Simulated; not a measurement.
Cubic perovskite BaZrO3, treated with HSE06 (plane waves, PAW).

Numerical settings: plane-wave cutoff 520 eV, 6×6×6 k mesh, scalar-relativistic PAW data made under PBE.

Computed at the level's own relaxed cell.

```xyz
5
Lattice="4.1920 0.0000 0.0000 0.0000 4.1920 0.0000 0.0000 0.0000 4.1920" Properties=species:S:1:pos:R:3 pbc="T T T"
Ba     0.0000     0.0000     0.0000
Zr     2.0960     2.0960     2.0960
O      2.0960     0.0000     2.0960
O      0.0000     2.0960     2.0960
O      2.0960     2.0960     0.0000
```

**Question.** Give the elastic tensor (Voigt notation, GPa, ions relaxed, in the Cartesian axes of the cell as printed).

**Answer.** 
```
  320.7    87.2    87.2     0.0     0.0     0.0
   87.2   320.7    87.2     0.0     0.0     0.0
   87.2    87.2   320.7     0.0     0.0     0.0
    0.0     0.0     0.0    92.9     0.0     0.0
    0.0     0.0     0.0     0.0    92.9     0.0
    0.0     0.0     0.0     0.0     0.0    92.9
```

Note: the relaxation could not lower the start's symmetry, so the cell can be a saddle point above a distorted one.

The program is a quantum-chemistry and plane-wave code.
